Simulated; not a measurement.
```yaml
crystal:
  lattice:
    - [2.49305, 0.00000, 0.00000]
    - [-1.24652, 2.15904, 0.00000]
    - [0.00000, 0.00000, 8.09677]
  atoms:
    - { symbol: Co, position: [0.00000, 0.00000, 0.00000], spin: 1.7 }
    - { symbol: Co, position: [0.66667, 0.33333, 0.25000], spin: 1.7 }
    - { symbol: Co, position: [0.33333, 0.66667, 0.50000], spin: 1.7 }
    - { symbol: Co, position: [0.66667, 0.33333, 0.75000], spin: 1.7 }
```

Method: PBE (plane waves to 420 eV, PAW). Spin–orbit coupling is left out. Its k-point mesh 27×27×12, Fermi–Dirac width 0.1 eV.

Which polytype is this, and how does it compare with the cubic form?

Co 4H (hchc), stacking ACBC, hexagonality 50 %, space group P6_3/mmc (a stacking that need not occur in nature; started ferromagnetic); -10 meV/atom against 3C, layer spacing over a = 0.8119 (ideal 0.8165).
